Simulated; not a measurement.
A 47-atom cell of Ru vacancy + Pt on the Ru site in hcp Ru, charge 0, off equilibrium (a step of a relaxation). All values below come from PBE, PAW (plane waves to 420 eV). 4×4×4 shifted k-points, no spin polarisation. The relaxation began from host sites. No random moves were made, so the site's symmetry is held.

```
47
Lattice="8.164 0.000 0.000 0.000 9.427 0.000 0.000 0.000 8.586" Properties=species:S:1:pos:R:3 pbc="T T T"
Ru     0.000     3.143     3.220
Ru     1.361     0.786     3.220
Pt     1.361     3.928     1.073
Ru     0.000     1.571     5.366
Ru     0.000     3.143     7.513
Ru     1.361     0.786     7.513
Ru     1.361     3.928     5.366
Ru     0.000     6.284     1.073
Ru     0.000     7.856     3.220
Ru     1.361     5.500     3.220
Ru     1.361     8.641     1.073
Ru     0.000     6.284     5.366
Ru     0.000     7.856     7.513
Ru     1.361     5.500     7.513
Ru     1.361     8.641     5.366
Ru     2.721     1.571     1.073
Ru     2.721     3.143     3.220
Ru     4.082     0.786     3.220
Ru     4.082     3.928     1.073
Ru     2.721     1.571     5.366
Ru     2.721     3.143     7.513
Ru     4.082     0.786     7.513
Ru     4.082     3.928     5.366
Ru     2.721     6.284     1.073
Ru     2.721     7.856     3.220
Ru     4.082     5.500     3.220
Ru     4.082     8.641     1.073
Ru     2.721     6.284     5.366
Ru     2.721     7.856     7.513
Ru     4.082     5.500     7.513
Ru     4.082     8.641     5.366
Ru     5.443     1.571     1.073
Ru     5.443     3.143     3.220
Ru     6.803     0.786     3.220
Ru     6.803     3.928     1.073
Ru     5.443     1.571     5.366
Ru     5.443     3.143     7.513
Ru     6.803     0.786     7.513
Ru     6.803     3.928     5.366
Ru     5.443     6.284     1.073
Ru     5.443     7.856     3.220
Ru     6.803     5.500     3.220
Ru     6.803     8.641     1.073
Ru     5.443     6.284     5.366
Ru     5.443     7.856     7.513
Ru     6.803     5.500     7.513
Ru     6.803     8.641     5.366
```

Task: Which atoms (counted from 1) feel the largest forces, and how much energy is released by the end of this relaxation?

Result: 
```csv
atom,Fx,Fy,Fz,size (eV/Å)
Ru1,-0.20,-0.66,0.42,0.81
Ru5,-0.20,-0.66,-0.42,0.81
Ru24,-0.08,0.63,0.00,0.64
```
Relaxation lowers the energy by 0.16 eV.
